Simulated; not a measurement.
## Worked energetics: Si(100)-2x1:H with two NH2

Si(100)-2x1:H with two NH2, 5 layers, surface cell 7.7 x 15.3 Å, 2x1x1 k points. All values below come from PBE-D3(BJ) (plane waves to 420 eV, PAW). The slab states were run without spin polarisation. Static barriers from climbing-image NEB or a saddle search; ends from one prepared geometry each; cell and mesh not converged. The saddle order is not shown.

The reaction: NH3 attacks the fragment of TMA (twice exchanged) and alkane forms, starting from the surface left by an earlier step (the surface fragment of TMA exchanges a second ligand with a neighbouring N-H group), after CH4 has left.

Total energies of the cell in eV (only differences have meaning):

```tsv
state	energy (eV)
start	-27860.588
top of the barrier	-27859.237
end	-27860.219
```

### Question
Work out the barrier, the reaction energy, the back barrier, the rate at 573 K and the temperature at which it reaches one per second, for an assumed prefactor of 1e13 per second.

### Answer
Barrier = -27859.237 - (-27860.588) = 1.35 eV. Reaction energy = -27860.219 - (-27860.588) = +0.37 eV. Back barrier = -27859.237 - (-27860.219) = 0.98 eV.
With an assumed prefactor of 1e13 per second, the rate at 573 K (kT = 0.0494 eV) is 1e13 x exp(-1.35 / 0.0494) = about 10^1.1 per second, and it reaches one per second at T = 1.35 / (8.617e-5 x ln 1e13) = about 520 K. This rate is for a molecule that stays adsorbed, which desorption can pre-empt. A hydrogen atom moves in this step, so zero-point energy and tunnelling, left out here, usually make it faster, above all at low temperature.

Here TMA is trimethylaluminium monomer, Al(CH3)3.
